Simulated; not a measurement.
Consider the energy of the reaction as written. Reaction: cell A → 2 TaS2 (P6₃/mmc). The sign is products less reactants.

Cell A: a slab of TaS2 (P6₃/mmc) cut along (0001), 6 atoms, hexagonal cell of 3.32 Å (9.5 Å²), symmetry P3m1 within 0.02 Å, 9.5 Å thick under 16 Å of vacuum, in-plane vectors held at the crystal's; planes from bottom to top: (S | Ta | S) × 2, its two faces unlike (dipole correction applied), in two layers with no bond between them; all atoms within 0.5 Å of the crystal's sites, in a cell too small to show a reconstruction; the host is a structure built by hand that this text hasn't matched to a measured one; spin state with PBE: run without spin, k-point mesh 10×10×1.
```xyz
6
Lattice="3.3191 0.0000 0.0000 -1.6596 2.8744 0.0000 0.0000 0.0000 25.7489" Properties=species:S:1:pos:R:3 pbc="T T T"
Ta     0.0000     0.0000     9.6636
S      1.6596     0.9581    11.2053
S      0.0000     1.9163     8.1063
Ta     0.0000     0.0000    16.0294
S      1.6596     0.9581    17.5947
S      1.6596     0.9581    14.4705
```

Reference: TaS2 (P6₃/mmc), 12 atoms in the cell, the relaxed perfect crystal repeated, atoms not moved again; this is a structure built by hand that this text hasn't matched to a measured one; metallic (partly filled levels) with PBE, k-point mesh 10×10×2 on the run's own vectors.

All numbers come from an electronic-structure code, plane waves with PAW, its PAW set soft_1, cutoff 420 eV. The structures are at rest with PBE+D3(BJ), within the held lattices; other levels are single points on them. Neutral cells; Fermi-Dirac smearing of at most 0.05 eV in the solids, energies taken to zero width. The lattices are those relaxed with PBE+D3(BJ), so at other levels the solids can be strained, which adds to the spread. A dispersion term (D3(BJ), or D4 for r2SCAN) was computed beside these levels and is taken off wherever the name lacks it. Space groups of crystals are read within 0.01 Å. Nuclei at rest; no vibrational terms. The structures are the rest points that the relaxations reached, not proven lowest. The runs are scalar-relativistic, without spin-orbit coupling. No correction for cell size.

Levels: PBE, PBE+D3(BJ), LDA, PBEsol, RPBE.

Task: Is the change downhill or uphill at each level?

Result: too close to call: PBE (0.04), PBEsol (-0.02); downhill: PBE+D3(BJ) (-0.26), LDA (-0.10); uphill: RPBE (0.11) (values in eV; within 0.05 eV of zero counts as too close to call). The levels shown span 0.37 eV, from PBE+D3(BJ) (-0.26) to RPBE (0.11). They disagree on the sign.
